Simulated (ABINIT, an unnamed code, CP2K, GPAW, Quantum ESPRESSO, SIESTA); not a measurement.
# Code comparison for HgS (F-43m, 2 atoms in the cell)

Self-consistent single point.

```xyz
2
Lattice="0.0000 2.9250 2.9250 2.9250 0.0000 2.9250 2.9250 2.9250 0.0000" Properties=species:S:1:pos:R:3 pbc="T T T"
Hg     0.0000     0.0000     0.0000
S      1.4625     1.4625     1.4625
```

Shared settings, as the unnamed code writes them: kpoints.mp_grid.grid = 5 5 5; scf.occupations.method = fermi_dirac; scf.occupations.width = 0.01 eV. Potentials and cutoffs stand in the table.

| code | model | pressure (GPa) | cutoff |
|---|---|---|---|
| Quantum ESPRESSO | LDA (PW92), PseudoDojo standard norm-conserving (LDA) pseudopotentials | -1.36 | 60 Ry |
| SIESTA | LDA PW92, numerical atomic orbitals TZP, PseudoDojo LDA standard norm-conserving potentials (rewritten from UPF to PSML) | -2.59 | grid 300 Ry |
| GPAW | LDA (Perdew-Wang 92), GPAW PAW datasets LDA (gpaw-data 1.0.1) | -0.72 | 600 eV |
| ABINIT | LDA (PW92), norm-conserving pseudopotentials (PseudoDojo nc-sr-04 LDA standard) | -1.36 | 816 eV |
| unnamed code | LDA (PW92), default PAW files made with PBE | -1.17 | 420 eV |
| CP2K | LDA (Pade form), GPW, DZVP-MOLOPT-SR-GTH basis, GTH-PADE potentials (GTH_POTENTIALS) | -0.49 | grid 500 Ry |

No clean gap comes from Quantum ESPRESSO, SIESTA, GPAW, ABINIT, the unnamed code and CP2K: levels at the Fermi energy touch, overlap or are partly filled at this smearing.

On the unnamed code's run: spin-orbit coupling is off.

The spread over the programs that give each value: pressure within 2.10 GPa.

SIESTA and CP2K use small atom-centred bases, whose incompleteness enters pressures, forces and empty levels differently from a plane-wave cutoff. The unnamed code's pressure is given at a fixed set of plane waves, as the other plane-wave codes print theirs. In the pressure, SIESTA (by 1.32) lies more than 1 GPa from the median of the plane-wave programs.

The starting cell has typed, rounded lattice constants, without a prior relaxation at this level.

Left out of this page: Elk and FLEUR (not drawn, or without a comparable value).

Keys are those of the unnamed code.
